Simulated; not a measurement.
The crystal is rocksalt MgO, written in a hexagonal cell.

Tunnelling through a barrier is set by its complex band structure: the current falls as exp(−2κd) with the smallest κ.

Consider the following.

```yaml
crystal:
  lattice:
    - [2.97538, 0.00000, 0.00000]
    - [1.48769, 2.57676, 0.00000]
    - [0.00000, 0.00000, 7.28810]
  atoms:
    - { symbol: Mg, position: [0.66666, 0.00000, 0.50000] }
    - { symbol: Mg, position: [0.33334, 0.66666, 0.83333] }
    - { symbol: Mg, position: [0.00000, 0.33334, 0.16667] }
    - { symbol: O, position: [0.66667, 0.00000, 0.00000] }
    - { symbol: O, position: [0.33333, 0.66667, 0.33333] }
    - { symbol: O, position: [0.00000, 0.33333, 0.66667] }
```

The cell was relaxed by PBE-D3(BJ).

Transport runs along the normal of the first two printed cell vectors, which is a body diagonal of the cubic rocksalt cell.

No gap correction and no spin-orbit coupling; mid-gap is the computed energy nearest the middle.

Q: Estimate the band gap and the smallest decay constant κ at mid-gap that r2SCAN returns for this system.

A: Gap 5.66 eV on a 12×12×4 mesh; κ = 0.358 1/Å, at the zone centre.
